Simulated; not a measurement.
A calculation on ZnS (P6₃mc, No. 186, 12 atoms in the cell; start mp-9946; 6H polytype, not 2H wurtzite) returned lattice constant a 3.786 Å, lattice parameter c 18.577 Å, equilibrium volume per atom 19.21 Å³/atom.

Task: Which level of theory produced these numbers?
(A) r²SCAN
(B) PBE
(C) LDA
(D) PBEsol

Result: D, PBEsol

The others give: PBE 3.848 Å, 18.876 Å, 20.17 Å³/atom; r²SCAN 3.809 Å, 18.691 Å, 19.57 Å³/atom; LDA 3.742 Å, 18.374 Å, 18.57 Å³/atom.

Unless a cell is named, each level is at its own relaxed cell (LDA 18.57, PBE 20.17, PBEsol 19.21, r²SCAN 19.57 Å³/atom).

Caveats: the relaxation could not lower the start's symmetry, so the cell can be a saddle point above a distorted one (PBE, r²SCAN, LDA, PBEsol). The program's density-functional and Hartree–Fock values are scalar-relativistic unless marked +SOC, with PAW data made under PBE.

A start named mp-… is a Materials Project structure, which need not be a measured phase.
